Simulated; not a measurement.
## KBr: thickness series

Base system: KBr in the rock salt structure (space group Fm-3m, No. 225; a = 6.706 Å). Axes: x, y, z lie along the cube axes.

Free-standing slabs (2 atom(s) a layer) normal to the z axis with 15 Å of vacuum; in-plane cell held at bulk.

Method: PBE/PAW, spin-orbit coupling left out.

Notes on the quantities. excess energy per area of both faces: slab less bulk energy over the cell's area: twice a surface energy; layer's space group: with vacuum.

```csv
case,band gap,gap character,excess energy per area of both faces,layer's space group
base,4.31 eV,–,–,–
1 layer,4.18 eV,"indirect, M → Γ",–,P4/mmm (No. 123)
2 layers,(withheld),direct at Γ,(withheld),P4/nmm (No. 129)
3 layers,4.32 eV,direct at Γ,0.21 J/m²,P4/mmm (No. 123)
4 layers,4.32 eV,direct at Γ,0.21 J/m²,P4/nmm (No. 129)
5 layers,4.32 eV,direct at Γ,0.21 J/m²,P4/mmm (No. 123)
6 layers,4.31 eV,direct at Γ,0.21 J/m²,P4/nmm (No. 129)
7 layers,4.31 eV,direct at Γ,0.21 J/m²,P4/mmm (No. 123)
```

Task: Complete the table.

Result: 
- 2 layers, band gap: 4.37 eV
- 2 layers, excess energy per area of both faces: 0.20 J/m²

Slab and bulk use different k-meshes, which limits the precision of the excess energy. Stability against distortions was not tested. k-point labels follow each cell's own Brillouin zone.
